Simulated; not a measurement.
A geometry from early in the relaxation of a constructed model of the (0001) surface of hcp Ti, a layer of Os in place of the third plane (bottom of the slab: a bare face, its two planes held).

```xyz
6
Lattice="2.9386 0.0000 0.0000 -1.4693 2.5449 0.0000 0.0000 0.0000 27.5000" Properties=species:S:1:pos:R:3 pbc="T T T"
Ti     1.4693     0.8483     8.0316
Ti     0.0000     1.6966    10.3574
Ti     1.4693     0.8483    12.8397
Os     0.0000     1.6966    14.9313
Ti     1.4693     0.8483    17.0392
Ti     0.0000     1.6966    19.2736
```

Model: 6-atom slab, 11.4 Å thick at the start, 15x15x1 mesh, Fermi-Dirac 0.1 eV, dipole correction, one frame; symmetry of the start imposed; no spin, no spin-orbit, no U.

Question: Which of the free atoms feel forces over three tenths of the largest with PBE, and what are they? Held atoms (counted from 1): 1, 2.

Answer: 

```tsv
atom	Fx (eV/Å)	Fy	Fz
Ti6	0.00	0.00	-0.25
Os4	0.00	0.00	-0.14
```
